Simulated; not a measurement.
Data:

A slab with vacuum along the third vector:

```xyz
18
Lattice="4.2535 0.0000 0.0000 2.1267 4.5432 0.0000 0.0000 0.0000 26.5000" Properties=species:S:1:pos:R:3 pbc="T T T"
Mo     4.2534     1.8591     8.3216
Mo     2.1268     3.3870     9.0790
N      4.2535     3.7510     8.8907
N      4.2535     0.7570     9.9533
Mo     2.1268     0.9018    10.0167
Mo     4.2535     2.6248    10.9125
Mo     2.1268     4.2407    11.8215
Mo     2.1267     1.4348    12.7258
N      4.2534     1.5772    12.7780
N      2.1267     3.3096    13.7220
Mo     4.2535     3.4520    13.7742
Mo     4.2534     0.6461    14.6785
Mo     2.1267     2.2620    15.5875
Mo     4.2534     3.9850    16.4833
N      2.1267     4.1298    16.5467
N      2.1267     1.1358    17.6093
Mo     4.2534     1.4998    17.4210
Mo     2.1268     3.0277    18.1784
```

Slab: 18 atoms, Mo12N6, 10.4 Å thick at the start (thin: gaps and levels are the slab's own); k 10x8x1, smearing 0.1 eV, dipole-corrected; single point; on the structure that PBE left under its start's symmetry; no spin, no spin-orbit, no U.

**Question.** Give the work function of the top face at the level r2SCAN, at the PBE geometry.

**Answer.** 3.89 eV

**Question.** What is the computed surface energy (mean of both faces) (r2SCAN, at the PBE geometry)?

**Answer.** 2.81 J/m²
